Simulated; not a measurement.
Unnamed-code run on Cs2RbAuCl6 (Fm-3m, 10 atoms in the cell): self-consistent single point.

Computed with LDA (PW92), default PAW files made with PBE (plane waves; the unnamed code).

```
Cs2RbAuCl6
1.0
    0.00000     5.62921     5.62921
    5.62921     0.00000     5.62921
    5.62921     5.62921     0.00000
Cs Rb Au Cl
2 1 1 6
Direct
  0.75000   0.75000   0.75000
  0.25000   0.25000   0.25000
  0.50000   0.50000   0.50000
  0.00000   0.00000   0.00000
  0.77588   0.22412   0.22412
  0.22412   0.77588   0.77588
  0.22412   0.77588   0.22412
  0.77588   0.22412   0.77588
  0.22412   0.22412   0.77588
  0.77588   0.77588   0.22412
```
Moments meant for the start (each program seeds them in its own way; μB, in the order of the atoms Cs Cs Rb Au Cl Cl Cl Cl Cl Cl): 0.0 0.0 0.0 1.0 0.0 0.0 0.0 0.0 0.0 0.0.

Reference input (self-consistent single point, DFT, LDA (PW92), plane waves, default PAW files made with PBE): basis.ecutwfc = 30.9 Ry; kpoints.mp_grid.grid = 3 3 3; hamiltonian.xc = lda; hamiltonian.pseudopotentials = {kind: paw} (the program's default PAW files); magnetization.spin_polarized = true; scf.occupations.method = cold; scf.occupations.width = 0.02 Ry. This run's input differs from it in these lines:

```diff
@@ -28,2 +28,3 @@
   occupations: { method: cold, width: 0.02 Ry }
+  algorithm: direct_min
 output:
```

Log, with long lists cut:

```
SCF iter   1: F=—  HF=-33330.782566 eV  |F-HF|=—  |Δ(HF+E_count)|=         —  Δρ=3.10e-2 (↑3.10e-2 ↓2.65e-2)  dr2=3.73e1  dr2_m=1.74e-1  M=0.870 μB ∫|m|=0.889 μB  β_m=0.30  ethr=4.21e-2  ⟨swp⟩=4.1  Hψ=2309  notcnv=0
all-band conjugate gradients don't solve this SCF's bands (scf.eigensolver.kind)
preconditioner: auto → Kerker (q_TF=auto, 2.161 Å⁻¹)
spin=Collinear: Kerker preconditioning applied to the charge; magnetization (m = ρ↑ − ρ↓) channel mixes plain (no charge-response kernel on spin).
   [... lines left out ...]
SCF iter  17: F=—  HF=-33321.826251 eV  |F-HF|=—  |Δ(HF+E_count)|=   7.51e-7  S|Δr|=    0.00e0  Δρ=3.85e-6 (↑3.84e-6 ↓3.85e-6)  dr2=1.28e-6  dr2_m=1.64e-12  M=0.000 μB ∫|m|=0.000 μB  β_m=0.88  ethr=4.23e-11  ⟨swp⟩=5.0  Hψ=1369  notcnv=0
SCF iter  18: F=-33321.826251 eV  HF=-33321.826251 eV  |F-HF|=6.11e-8  |Δ(HF+E_count)|=   3.06e-7  S|Δr|=    0.00e0  Δρ=1.43e-6 (↑1.43e-6 ↓1.41e-6)  dr2=9.15e-8  dr2_m=1.85e-12  M=0.000 μB ∫|m|=0.000 μB  ethr=4.23e-11  ⟨swp⟩=5.0  Hψ=1290  notcnv=0
SCF 1 converged in 18 iterations: F = -33321.826251 eV  dr2 = 9.15e-8
WARN: the starting moments were not kept: the SCF closed with an absolute magnetisation of 2.0e-4 μB, where they sum to 1 μB in size (1 site) …
   [... lines left out ...]
Absolute magnetization: 0.0002 μB (∫|ρ↑−ρ↓|, with the PAW one-centre terms)
Free energy (F): -33321.826251 eV
Fermi energy:    2.611975 eV
   [... lines left out ...]
  atom  10  Cl    -0.00000000    -0.00000000     0.35322363
--- Stress (GPa, compression-positive) ---
       -2.922389      -0.000000      -0.000000
       -0.000000      -2.922389      -0.000000
       -0.000000       0.000000      -2.922389
  P = ⅓ Tr σ = -2.9224 GPa (-29.224 kbar)
  The stress holds the Pulay correction. Without it, at fixed plane waves, as pw.x and ABINIT print it: P = -2.9260 GPa
```

The run converged in 18 iterations. Against the reference run the free energy is nearly the same (within 1 meV/atom), the pressure stays at -2.92 GPa, the largest force hardly changes (0.354 to 0.353 eV/Å) and the size of the net moment goes from 0.06 to 0.00 μB/atom.

The starting cell comes from a database of computed structures (which also holds hypothetical and non-ambient phases and stackings), without a prior relaxation at this level. The starting moments vanished: the run ended non-magnetic, while the reference run kept a net moment of 0.57 μB per cell. These are two different solutions at nearly the same energy, on a coarse k-mesh and with wide smearing, so the pair doesn't settle whether the ground state is magnetic. The cubic cell also holds the six Au–Cl bonds equal, whereas Au(III) usually prefers square-planar coordination. The program warned that a starting moment was not kept. The unnamed code's pressure includes its estimate of the finite-basis (Pulay) stress. The run gives no clean gap (levels at the Fermi energy touch, overlap or are partly filled at this smearing), which alone does not show that the compound is a metal.

Cost on one core of a shared machine: roughly 40 s.

Keys are those of the unnamed code.
